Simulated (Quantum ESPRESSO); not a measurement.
**Short convergence ladders for Zr (P-3m1, 2 atoms in the cell)**

```
CELL_PARAMETERS angstrom
      3.24615     0.00000     0.00000
     -1.62308     2.81125     0.00000
      0.00000     0.00000     5.17575
ATOMIC_POSITIONS crystal
  Zr 0.33333 0.66667 0.25966
  Zr 0.66667 0.33333 0.75000
```

Base method: PBE, SSSP 1.1.2 efficiency (PBE) pseudopotentials (plane waves; Quantum ESPRESSO).

Base settings: ecutwfc = 40 Ry; ecutrho = 320 Ry; occupations = smearing; smearing = gauss; degauss = 0.0073499 Ry; potentials = {Zr: Zr_pbe_v1.uspp.F.UPF}; K_POINTS = automatic 7 7 4 0 0 0; conv_thr = 1e-10 Ry.

The count of work is k-points × plane waves × bands × iterations; it is no time. Core times come from one kind of shared machine, to one figure; runs under 30 s give none.

**The k-point mesh at a smearing width of 0.02 eV**

In this ladder: degauss = 0.00147 Ry.

Only quantities that move along the ladder and can be compared are tabulated.

| K_POINTS | free energy less the last step's (meV/atom) | pressure (GPa) | largest difference of a force vector from the last step's (eV/Å) | count of work / last | core time / last (rough) |
|---|---|---|---|---|---|
| automatic 4 4 3 0 0 0 | 37.93 | -0.02 | 0.062 | 0.012 | – |
| automatic 5 5 3 0 0 0 | 2.13 | -0.59 | 0.020 | 0.017 | – |
| automatic 6 6 4 0 0 0 | 5.18 | -1.02 | 0.035 | 0.037 | – |
| automatic 7 7 4 0 0 0 | 3.21 | -0.61 | 0.027 | 0.039 | – |
| automatic 9 9 5 0 0 0 | -2.28 | -0.75 | 0.031 | 0.076 | 0.1 |
| automatic 13 13 7 0 0 0 | 0.97 | -0.79 | 0.028 | 0.17 | 0.1 |
| automatic 19 19 10 0 0 0 | 0.48 | -0.83 | 0.020 | 0.55 | 0.5 |
| automatic 23 23 13 0 0 0 | 0.00 | -0.84 | 0.000 | 1.0 | 1 |

Coarsest K_POINTS that holds the forces within 0.01 eV/Å: not settled: the last two steps still differ by 0.020 eV/Å, over half the tolerance, so the ladder does not show it.

Coarsest K_POINTS that holds the pressure within 0.2 GPa of the last step, with all finer ones: automatic 9 9 5 0 0 0, at 0.076 of the last step's count of work and about 0.1 of the last step's time; the step before is off by 0.23 GPa.

**The width of Gaussian smearing**

In this ladder: K_POINTS = automatic 12 12 7 0 0 0.

Narrow widths need finer meshes than wide ones, so the last steps can hold mesh noise.

Only quantities that move along the ladder and can be compared are tabulated; pressure and forces are left out, as mesh noise rules them at narrow widths.

```tsv
degauss	free energy less the last step's (meV/atom)	energy extrapolated to zero width less the last step's (meV/atom)
0.073499 Ry	-314.91	27.13
0.036749 Ry	-66.72	5.27
0.02205 Ry	-21.43	-0.43
0.0147 Ry	-8.22	-0.47
0.0073499 Ry	0.00	0.00
```

Widest degauss that holds the energy extrapolated to zero width within 2 meV/atom of the last step, with all finer ones: 0.02205 Ry; the step before is off by 5.3 meV/atom.

Widest degauss that holds the free energy within 5 meV/atom: not settled: the last two steps still differ by 8.2 meV/atom, over half the tolerance, so the ladder does not show it.

The extrapolation to zero width removes most of the smearing's effect on the energy.

**The number of bands**

The mesh stays at the base's, so the ladder's end is converged at best in this setting alone.

Only quantities that move along the ladder and can be compared are tabulated.

```csv
nbnd,free energy less the last step's (meV/atom),pressure (GPa),largest difference of a force vector from the last step's (eV/Å),count of work / last
12,37.53,-0.93,0.042,0.39
13,4.45,-0.92,0.033,0.36
14,0.00,-0.74,0.000,0.42
15,0.00,-0.74,0.000,0.42
16,0.00,-0.74,0.000,0.40
22,0.00,-0.74,0.000,0.56
44,0.00,-0.74,0.000,1.0
```

Coarsest nbnd that holds the forces within 0.005 eV/Å of the last step, with all finer ones: 14, at 0.42 of the last step's count of work; the step before is off by 0.033 eV/Å.

Coarsest nbnd that holds the pressure within 0.1 GPa of the last step, with all finer ones: 14, at 0.42 of the last step's count of work; the step before is off by 0.19 GPa.

Coarsest nbnd that holds the free energy within 5 meV/atom of the last step, with all finer ones: 13, at 0.36 of the last step's count of work; the step before is off by 38 meV/atom.

On the base run: the starting cell has typed, rounded lattice constants, without a prior relaxation at this level. Its lattice was rescaled by up to half a per cent. One atom was moved a little off its site on purpose.

Left out of this page: 2 runs of the series outside the window shown, repeating another row's setting, or not comparable.
